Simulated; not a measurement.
Effect of Si → Hg on TiSi2

Consider TiSi2 (space group Cmcm, No. 63; a = 3.527 Å, b = 13.523 Å, c = 3.566 Å).

Modification: Hg takes the place of Si on all its sites; the structure is relaxed again.

All numbers come from an electronic-structure code, r2SCAN, PAW, cutoff 500 eV, no spin-orbit coupling, earlier PAW set. Settings: 12×12×11 k-points, 0.05 eV Fermi–Dirac smearing, for the changed cell.

```
quantity                                base        changed        shift
-----------------------------  -------------  -------------  -----------
volume per atom                     14.17 Å³       19.45 Å³    +5.273 Å³
density                           4.06 g/cm³    12.78 g/cm³  +8.72 g/cm³
space group                    Cmcm (No. 63)  Cmcm (No. 63)            –
shortest interatomic distance        2.380 Å        2.931 Å     +0.551 Å
band gap                                zero           zero            –
```

Stability against distortions was not tested. As relaxed here, TiHg2 is a hypothetical phase, not in the database extracts checked. All final runs are without spin polarisation. TiHg2 changed shape or symmetry markedly on relaxing and may have left the parent's structure type. TiHg2 has a high density of states at the Fermi level and may be magnetic at this level.
